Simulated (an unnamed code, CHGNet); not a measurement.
## AlB2-type NbB2: lattice parameter c by level of theory

No measured value is used here.

```tsv
level (code)	value (Å)
CHGNet-r²SCAN	3.351
LDA (unnamed code)	3.272
PBE (unnamed code)	3.325
PBE-D3(BJ) (unnamed code)	3.290
r²SCAN (unnamed code)	3.321
```

The unnamed code's density-functional and Hartree–Fock values are scalar-relativistic unless marked +SOC, with PAW data made under PBE.

Machine-learned potentials (CHGNet-r²SCAN) are trained on DFT data: a solid inside that data is no test of them.

The unnamed code is a quantum-chemistry and plane-wave program.
